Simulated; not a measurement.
Starting structure for a constructed model of the (111) surface of fcc Pd, a layer of Nb in place of the third plane (bottom of the slab: a bare face, its two planes held).

```xyz
6
Lattice="2.7886 0.0000 0.0000 -1.3943 2.4150 0.0000 0.0000 0.0000 28.0000" Properties=species:S:1:pos:R:3 pbc="T T T"
Pd     0.0000     1.6100     8.1578
Pd     1.3943     0.8050    10.4347
Pd     0.0000     0.0000    12.7116
Nb     0.0000     1.6100    15.1384
Pd     1.3943     0.8050    17.5653
Pd     0.0000     0.0000    19.8422
```

Computed with PBE (plane waves to 420 eV, PAW).

Set-up: 6 atoms, 11.7 Å thick at the start; mesh 15x15x1; 0.1 eV smearing; dipole correction on; 2 atoms held, the rest relaxed; held to the start's symmetry, so lower structures may exist; no spin, no spin-orbit, no U. Held atoms (counted from 1): 1, 2.

Problem. Which atoms move most when this structure relaxes, how far, and what energy is gained?

Solution. the energy falls by 0.13 eV. In PBE it lies 0.09 eV a 1x1 cell over the lowest computed structure of the same composition (a layer of Nb in place of the second plane). Moves over a fifth of the largest (Å, atoms counted from 1):

| atom | Δx | Δy | Δz |
|---|---|---|---|
| Pd5 | 0.00 | 0.00 | -0.22 |
| Pd6 | 0.00 | 0.00 | -0.16 |
| Nb4 | 0.00 | 0.00 | -0.07 |
| Pd3 | 0.00 | 0.00 | 0.06 |

Path of the relaxation:

```tsv
step	E − E_final (eV)	largest force component (eV/Å)
1	0.134	1.034
2	0.029	0.542
3	0.002	0.084
4	0.000	0.017
5	0.000	0.018
```
